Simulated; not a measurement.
Symmetric slabs, relaxed from ideal cuts in 1x1 cells, of elemental solids: work function (eV) by functional, in the program (plane waves, PAW). All structures are PBE's; the other columns are single points with references at the same level. No spin-orbit coupling, Hubbard U or dispersion.

```json
[
 {"system": "fcc La (311), ideal cut with outer spacing 1.59 Å", "PBE": "2.92", "LDA": "3.13", "PBEsol": "2.98", "RPBE": "2.80", "r2SCAN": "2.91"},
 {"system": "tetragonal indium (320), ideal cut with outer spacing 0.46 Å", "PBE": "3.88", "LDA": "4.15", "PBEsol": "3.96", "RPBE": "3.75", "r2SCAN": "4.01"},
 {"system": "hcp Tl (10-12), ideal cut with outer spacing 1.39 Å", "PBE": "3.59", "LDA": "…", "PBEsol": "3.68", "RPBE": "3.44", "r2SCAN": "3.61"},
 {"system": "hcp Y (10-12), ideal cut with outer spacing 0.70 Å", "PBE": "2.88", "LDA": "3.07", "PBEsol": "2.93", "RPBE": "…", "r2SCAN": "2.85"},
 {"system": "hcp Mg (30-31), ideal cut with outer spacing 0.45 Å", "PBE": "3.61", "LDA": "3.74", "PBEsol": "3.65", "RPBE": "3.54", "r2SCAN": "3.67"},
 {"system": "hcp Sc (10-12), ideal cut with outer spacing 0.64 Å", "PBE": "3.01", "LDA": "3.20", "PBEsol": "3.06", "RPBE": "2.91", "r2SCAN": "3.00"},
 {"system": "hcp Os (21-32), ideal cut with outer spacing 0.56 Å", "PBE": "4.83", "LDA": "5.16", "PBEsol": "4.94", "RPBE": "4.69", "r2SCAN": "4.86"},
 {"system": "bcc Nb (332), ideal cut with outer spacing 0.71 Å", "PBE": "3.85", "LDA": "4.12", "PBEsol": "3.94", "RPBE": "3.71", "r2SCAN": "3.84"},
 {"system": "bcc Nb (322), ideal cut with outer spacing 0.40 Å", "PBE": "3.79", "LDA": "…", "PBEsol": "3.88", "RPBE": "3.64", "r2SCAN": "…"},
 {"system": "hcp Mg (32-51), ideal cut with outer spacing 0.11 Å", "PBE": "3.46", "LDA": "3.60", "PBEsol": "3.50", "RPBE": "3.39", "r2SCAN": "3.50"},
 {"system": "tetragonal indium (311), ideal cut with outer spacing 0.51 Å", "PBE": "3.87", "LDA": "4.14", "PBEsol": "3.95", "RPBE": "3.75", "r2SCAN": "4.01"},
 {"system": "hcp Lu (21-33), ideal cut with outer spacing 0.16 Å", "PBE": "3.15", "LDA": "3.33", "PBEsol": "3.20", "RPBE": "…", "r2SCAN": "3.20"}
]
```

**Question.** Complete the blanks.

**Answer.** 
- hcp Tl (10-12), ideal cut with outer spacing 1.39 Å, LDA: 3.92
- hcp Y (10-12), ideal cut with outer spacing 0.70 Å, RPBE: 2.77
- bcc Nb (322), ideal cut with outer spacing 0.40 Å, LDA: 4.07
- bcc Nb (322), ideal cut with outer spacing 0.40 Å, r2SCAN: 3.77
- hcp Lu (21-33), ideal cut with outer spacing 0.16 Å, RPBE: 3.05

The rows are a random draw from the class, without slabs that broke up, higher cuts of a face and adsorbates that left their site. Mean shift from PBE over these rows: LDA 0.23 eV (from 0.13 to 0.33, 12 rows); PBEsol 0.07 eV (from 0.04 to 0.11, 12 rows); RPBE -0.12 eV (from -0.16 to -0.07, 12 rows); r2SCAN 0.03 eV (from -0.03 to 0.14, 12 rows).

The program is a code for electronic structure.
